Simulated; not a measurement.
Base system: NiGe (space group Pnma, No. 62; a = 5.4079 Å, b = 3.4735 Å, c = 5.8468 Å; non-magnetic). Axes: x, y, z lie along a, b, c of the conventional cell.

Method: PBE (PAW, spin-orbit coupling left out), earlier PAW set.

For the base:

The pressure is 0.0 GPa.

One thing is altered: a pure shear with ε_yz = ε_zy = -0.0158; the atoms relax in the strained cell.

**Question.** Predict the new energy relative to the base and pressure.

**Answer.** The energy grows by 3.0 meV/atom; the pressure (mean of the normal stresses, compression positive) hardly moves (0.0 GPa against 0.1 GPa).

Without a gap, meshes like the base's 9×13×8 leave anisotropic stresses uncertain by several tenths of a GPa, and small strain energies with them. Stability against distortions was not tested. Starting moments died away, wholly or in part, for the base; another magnetic solution may exist. The final runs are not spin-polarised.
